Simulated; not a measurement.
# InSb, response to strain and stress

Take InSb in the rock salt structure (space group Fm-3m, No. 225; a = 6.0878 Å) as the base. Axes: x, y, z lie along the cube axes.

Atoms relax in every strained cell; under biaxial strain the out-of-plane vector relaxes, under stress the whole cell.

All numbers come from r2SCAN, PAW, 500 eV (no spin-orbit coupling).

Notes on the quantities. energy relative to the base: free energy F.

| variant | pressure | space group | energy relative to the base | volume per atom |
|---|---|---|---|---|
| base | 0.0 GPa | Fm-3m (No. 225) | 0 meV/atom | 28.20 Å³ |
| biaxial strain −4.25 %, plane normal [001] | 4.7 GPa | I4/mmm (No. 139) | +50 meV/atom | 26.49 Å³ |
| biaxial strain −0.27 %, plane normal [001] | 0.3 GPa | I4/mmm (No. 139) | +0.2 meV/atom | 28.08 Å³ |
| biaxial strain −2.26 %, plane normal [110] | 1.2 GPa | Immm (No. 71) | +6.6 meV/atom | 27.67 Å³ |
| isotropic strain −1.11 % | 2.0 GPa | Fm-3m (No. 225) | +5.6 meV/atom | 27.27 Å³ |
| isotropic strain +4.96 % | -5.5 GPa | Fm-3m (No. 225) | +88 meV/atom | 32.61 Å³ |
| uniaxial strain ε_yy = −2.91 % | 1.9 GPa | I4/mmm (No. 139) | +10 meV/atom | 27.38 Å³ |
| uniaxial strain ε_yy = +0.20 % | -0.1 GPa | I4/mmm (No. 139) | 0.0 meV/atom | 28.26 Å³ |
| uniaxial strain ε_yy = +1.34 % | -0.7 GPa | I4/mmm (No. 139) | +1.8 meV/atom | 28.58 Å³ |
| shear ε_xy = −0.80 % | 0.0 GPa | Immm (No. 71) | +0.2 meV/atom | 28.20 Å³ |

Relaxations can't break the symmetry they start with, and stability was not tested. Real InSb has the zinc blende structure at ambient pressure, so the rock salt base at 0 GPa is a hypothetical phase.
